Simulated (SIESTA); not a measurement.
Worked example: self-consistent single point of PdIn (P1, 2 atoms in the cell) in SIESTA.

Method of the run: GGA revPBE, numerical atomic orbitals TZP, PseudoDojo PBE standard norm-conserving potentials (rewritten from UPF to PSML) run with SIESTA.

```
CELL_PARAMETERS angstrom
      3.25000     0.00000     0.00000
      0.00000     3.25000     0.00000
      0.00000     0.00000     3.25000
ATOMIC_POSITIONS crystal
  In 0.49495 0.50150 0.49350
  Pd 0.00505 0.99850 0.00650
```

Reference input (self-consistent single point, DFT, GGA revPBE, numerical atomic orbitals TZP, PseudoDojo PBE standard norm-conserving potentials (rewritten from UPF to PSML)): XC.functional = GGA; XC.authors = revPBE; potentials = PseudoDojo PBE standard; PAO.BasisSize = TZP; PAO.EnergyShift = 0.005 Ry; MeshCutoff = 300 Ry; kgrid.MonkhorstPack = 10 10 10; OccupationFunction = FD; ElectronicTemperature = 1160.45 K; MaxSCFIterations = 150; SCF.Mixer.Method = Broyden; SCF.Mixer.Weight = 0.1. This run's input differs from it in these lines:

```diff
@@ -26,3 +26,3 @@
 PAO.EnergyShift              0.005 Ry
-MeshCutoff                   300 Ry
+MeshCutoff                   600 Ry
 %block kgrid.MonkhorstPack
```

Output (repeated stretches shortened):

```
        iscf     Eharris(eV)        E_KS(eV)     FreeEng(eV)     dDmax    Ef(eV) dHmax(eV)
   scf:    1    -5481.653253    -5495.209034    -5495.230106  1.234942 -5.056909  5.096448
   scf:    2    -5496.359301    -5495.825412    -5495.847069  0.184410 -4.960562  3.882043
   scf:    3    -5496.541465    -5496.358303    -5496.381653  0.324740 -4.757822  1.360322
   scf:    4    -5496.308025    -5496.363500    -5496.386037  0.121724 -4.957230  1.205592
   scf:    5    -5496.423491    -5496.409083    -5496.432434  0.060773 -4.890888  0.046843
   scf:    6    -5496.406652    -5496.408088    -5496.431361  0.007595 -4.912282  0.207475
   scf:    7    -5496.409271    -5496.409143    -5496.432562  0.009724 -4.898270  0.008991
   scf:    8    -5496.409156    -5496.409150    -5496.432564  0.000292 -4.898699  0.003019
   scf:    9    -5496.409155    -5496.409153    -5496.432564  0.000180 -4.899015  0.000611
   scf:   10    -5496.409153    -5496.409153    -5496.432564  0.000014 -4.899008  0.000427
SCF Convergence by DM+H criterion
max |DM_out - DM_in|         :     0.0000137251
max |H_out - H_in|      (eV) :     0.0004266845
SCF cycle converged after 10 iterations

Using DM_out to compute the final energy and forces

siesta: E_KS(eV) =            -5496.4092

siesta: E_KS - E_eggbox =     -5496.4092

siesta: Atomic forces (eV/Ang):
     1    0.173626   -0.051847    0.223857
     2   -0.175867    0.052342   -0.225712
   Tot   -0.002242    0.000495   -0.001855
   Max    0.225712
   Res    0.167113    sqrt( Sum f_i^2 / 3N )
   Max    0.225712    constrained

Stress tensor Voigt[x,y,z,yz,xz,xy] (kbar):      -80.70      -81.19      -80.40        0.49       -1.77        0.39
(Free)E + p*V (eV/cell)    -5494.7021
Target enthalpy (eV/cell)    -5496.4326

siesta: Program's energy decomposition (eV):
siesta: FreeEng =     -5496.432564

   [... lines left out ...]
siesta:    -0.050366    0.000246   -0.001104
siesta:     0.000246   -0.050677    0.000307
siesta:    -0.001104    0.000307   -0.050182

siesta: Cell volume =         34.328125 Ang**3

siesta: Pressure (static):
siesta:                Solid            Molecule  Units
siesta:           0.00054902          0.00049097  Ry/Bohr**3
siesta:           0.05040834          0.04507894  eV/Ang**3
siesta:          80.76307019         72.22441707  kBar
```

The run converged in 10 iterations. Against the reference run the free energy goes up by 1.9 meV/atom, the pressure moves little (8.14 to 8.08 GPa) and the largest force moves little (0.289 to 0.291 eV/Å).

The starting cell has typed, rounded lattice constants, without a prior relaxation at this level. Its atoms were displaced at random from the sites of space group no. 221. Spin polarisation is off. Values carry the incompleteness of an atom-centred basis.

Cost on one core of a shared machine: roughly 3 min.
